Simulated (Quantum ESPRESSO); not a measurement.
Output of a Quantum ESPRESSO run (abridged):

```
     Message from routine setup:
     using ibrav=0 with symmetry is DISCOURAGED, use correct ibrav instead
     G-vector sticks info
     --------------------
     sticks:   dense  smooth     PW     G-vecs:    dense   smooth      PW
     Sum         583     463    139                36917    26263    4421

     bravais-lattice index     =            0
     lattice parameter (alat)  =       6.4809  a.u.
     unit-cell volume          =     771.7414 (a.u.)^3
     number of atoms/cell      =            8
     number of atomic types    =            2
     number of electrons       =        72.00
     number of Kohn-Sham states=           43
     kinetic-energy cutoff     =      40.0000  Ry
     charge density cutoff     =     200.0000  Ry
     scf convergence threshold =      1.0E-11
     mixing beta               =       0.7000
     number of iterations used =            8  plain     mixing
     Exchange-correlation= SLA  PW   PBE  PBE
                           (   1   4   3   4   0   0   0)

     crystal axes: (cart. coord. in units of alat)
               a(1) = (   1.000000   0.000000   0.000000 )
               a(2) = (  -0.500000   0.866025   0.000000 )
               a(3) = (   0.000000   0.000000   3.273744 )

     reciprocal axes: (cart. coord. in units 2 pi/alat)
               b(1) = (  1.000000  0.577350 -0.000000 )
               b(2) = (  0.000000  1.154701  0.000000 )
               b(3) = (  0.000000 -0.000000  0.305461 )

     ./in_pbe_v1.4.uspp.F.UPF
     Pseudo is Ultrasoft + core correction, Zval = 13.0
     Using radial grid of  889 points,  6 beta functions with:
     Q(r) pseudized with  6 coefficients,  rinner =    1.400   1.400   1.400
                                                       1.400   1.400

     ./n_pbe_v1.2.uspp.F.UPF
     Pseudo is Ultrasoft + core correction, Zval =  5.0
     Using radial grid of  729 points,  4 beta functions with:
     Q(r) pseudized with  8 coefficients,  rinner =    0.900   0.900   0.900

     atomic species   valence    mass     pseudopotential
     In               13.00   114.81800     In( 1.00)
     N                 5.00    14.00700     N ( 1.00)

     12 Sym. Ops. (no inversion) found ( 6 have fractional translation)

   Cartesian axes

     site n.     atom                  positions (alat units)
         1        In     tau(   1) = (   0.0000000   0.0000000   0.0000000  )
         2        In     tau(   2) = (   0.0000000   0.0000000   1.6368718  )
         3        In     tau(   3) = (   0.5000000   0.2886751   2.4558969  )
         4        In     tau(   4) = (  -0.0000000   0.5773503   0.8190252  )
         5        N      tau(   5) = (   0.0000000   0.0000000   2.6588035  )
         6        N      tau(   6) = (   0.0000000   0.0000000   1.0219318  )
         7        N      tau(   7) = (   0.5000000   0.2886751   1.8440670  )
         8        N      tau(   8) = (  -0.0000000   0.5773503   0.2071952  )

     number of k points=    24  Marzari-Vanderbilt smearing, width (Ry)=  0.0073
                       cart. coord. in units 2pi/alat
        k(    1) = (   0.0000000   0.0000000   0.0000000), wk =   0.0082305
        k(    2) = (   0.0000000   0.0000000   0.1018202), wk =   0.0164609
        k(    3) = (   0.0000000   0.1283001   0.0000000), wk =   0.0493827
   [... 21 lines left out ...]

     Dense  grid:    36917 G-vectors     FFT dimensions: (  30,  30,  96)

     Smooth grid:    26263 G-vectors     FFT dimensions: (  27,  27,  90)

     Initial potential from superposition of free atoms

     starting charge      66.0000, renormalised to      72.0000

     Self-consistent Calculation

     iteration #  1     ecut=    40.00 Ry     beta= 0.70
     Davidson diagonalization with overlap
     ethr =  1.00E-02,  avg # of iterations =  3.0

     total energy              =    -609.98242289 Ry
     estimated scf accuracy    <       8.88305637 Ry

     iteration #  2     ecut=    40.00 Ry     beta= 0.70
     Davidson diagonalization with overlap
     ethr =  1.00E-02,  avg # of iterations =  2.0

     total energy              =    -612.94104579 Ry
     estimated scf accuracy    <       6.80361941 Ry

     iteration #  3     ecut=    40.00 Ry     beta= 0.70
     Davidson diagonalization with overlap
     ethr =  9.45E-03,  avg # of iterations =  2.0

     WARNING: integrated charge=    72.00006252, expected=    72.00000000

     total energy              =    -614.32341546 Ry
     estimated scf accuracy    <       0.19687313 Ry

   [... 16 blocks of this kind left out ...]

     iteration # 20     ecut=    40.00 Ry     beta= 0.70
     Davidson diagonalization with overlap
     ethr =  6.39E-12,  avg # of iterations =  1.2

     WARNING: integrated charge=    72.00823040, expected=    72.00000000

     total energy              =    -614.35290960 Ry
     estimated scf accuracy    <          1.5E-09 Ry

     iteration # 21     ecut=    40.00 Ry     beta= 0.70
     Davidson diagonalization with overlap
     ethr =  2.07E-12,  avg # of iterations =  2.0

     End of self-consistent calculation

          k = 0.0000 0.0000 0.0000 (  3331 PWs)   bands (ev):

    -4.4559  -4.3919  -4.3813  -4.3373  -2.7374  -2.7201  -2.7201  -2.6814
    -2.6814  -2.6298  -2.6298  -2.6103  -2.6103  -2.2854  -2.2854  -2.2597
    -2.2597  -2.2009  -2.2009  -2.1517  -2.1517  -2.0067  -1.9682  -0.4825
     4.4773   7.2441   7.2649   9.8756   9.8756  10.3300  10.3300  10.3726
    10.3726  10.7142  10.7941  10.8543  10.8543  13.1942  13.4402  14.1720
    17.7252  18.0497  18.4371

          k = 0.0000 0.0000 0.1018 (  3337 PWs)   bands (ev):

    -4.4387  -4.4024  -4.3760  -4.3477  -2.7112  -2.7112  -2.6921  -2.6921
    -2.6663  -2.6248  -2.6248  -2.6151  -2.6151  -2.4281  -2.2798  -2.2798
    -2.2674  -2.2674  -2.1867  -2.1867  -2.1626  -2.1626  -1.3810  -0.7691
     4.9173   5.9708   8.5364   9.7072   9.9379   9.9379  10.1098  10.1098
    10.5995  10.5995  10.7851  10.7851  11.7072  12.5715  13.8398  14.0980
    17.7197  17.8030  19.1095

   [... 22 blocks of this kind left out ...]

     the Fermi energy is    11.3495 ev

     WARNING: integrated charge=    72.00823045, expected=    72.00000000

!    total energy              =    -614.35290960 Ry
     estimated scf accuracy    <          1.9E-13 Ry
     smearing contrib. (-TS)   =       0.00000000 Ry
     internal energy E=F+TS    =    -614.35290960 Ry

     The total energy is F=E-TS. E is the sum of the following terms:
     one-electron contribution =    -143.53913021 Ry
     hartree contribution      =     135.76775654 Ry
     xc contribution           =    -173.46415990 Ry
     ewald contribution        =    -433.11737603 Ry

     convergence has been achieved in  21 iterations

     Forces acting on atoms (cartesian axes, Ry/au):

     atom    1 type  1   force =     0.00000000   -0.00000000    0.00181849
     atom    2 type  1   force =     0.00000000    0.00000000    0.00181849
     atom    3 type  1   force =     0.00000000    0.00000000   -0.00054524
     atom    4 type  1   force =     0.00000000    0.00000000   -0.00054524
     atom    5 type  2   force =     0.00000000    0.00000000    0.00351624
     atom    6 type  2   force =     0.00000000    0.00000000    0.00351624
     atom    7 type  2   force =     0.00000000    0.00000000   -0.00478949
     atom    8 type  2   force =     0.00000000    0.00000000   -0.00478949

     Total force =     0.008821     Total SCF correction =     0.000001

          total   stress  (Ry/bohr**3)                   (kbar)     P=      171.09
   0.00118615   0.00000000   0.00000000          174.49        0.00        0.00
   0.00000000   0.00118615   0.00000000            0.00      174.49        0.00
   0.00000000   0.00000000   0.00111683            0.00        0.00      164.29

   JOB DONE.
```

### Question
What input produced this log?

### Answer
Other spellings and defaults could give the same log, and not every line can be read from it. The input that was run (DFT, PBE, plane waves, GBRV 1.5 ultrasoft (PBE) pseudopotentials):

```fortran
&control
 calculation = 'scf',
 prefix = 'pwscf',
 outdir = './tmp',
 pseudo_dir = './',
 tprnfor = .true.,
 tstress = .true.,
/
&system
 ibrav = 0,
 nat = 8,
 ntyp = 2,
 ecutwfc = 40,
 ecutrho = 200,
 occupations = 'smearing',
 smearing = 'cold',
 degauss = 0.0073499,
/
&electrons
 conv_thr = 1.0e-11,
/
ATOMIC_SPECIES
In   114.8180  in_pbe_v1.4.uspp.F.UPF
N     14.0070  n_pbe_v1.2.uspp.F.UPF
ATOMIC_POSITIONS crystal
In    0.0000000000    0.0000000000    0.0000000000
In    0.0000000000    0.0000000000    0.5000000000
In    0.6666666667    0.3333333333    0.7501800000
In    0.3333333333    0.6666666667    0.2501800000
N     0.0000000000    0.0000000000    0.8121600000
N     0.0000000000    0.0000000000    0.3121600000
N     0.6666666667    0.3333333333    0.5632900000
N     0.3333333333    0.6666666667    0.0632900000
K_POINTS automatic
9 9 3  0 0 0
CELL_PARAMETERS angstrom
   3.4295197444     0.0000000000     0.0000000000
  -1.7147598722     2.9700512214     0.0000000000
   0.0000000000     0.0000000000    11.2273680000
```

The starting cell was generated: these elements placed on a structure prototype, without a prior relaxation; it need not be a known phase or ordering of this composition. Its lattice was rescaled by a random factor within 2.5 % of one. With a pressure of about 17 GPa the cell is away from its equilibrium volume at this level. The run gives no clean gap: at Γ the valence and conduction bands touch in a degenerate pair at 10.8543 eV, which alone does not show that the compound is a metal. That pair should be only half filled, but with cold smearing the Fermi energy was placed above it, at 11.3495 eV, so both states are full and the cell holds 72.008 electrons instead of 72 (the integrated-charge warning; the excess is the weight of the Γ point). This is a numerical artefact, and the printed total energy carries it although the SCF converged.
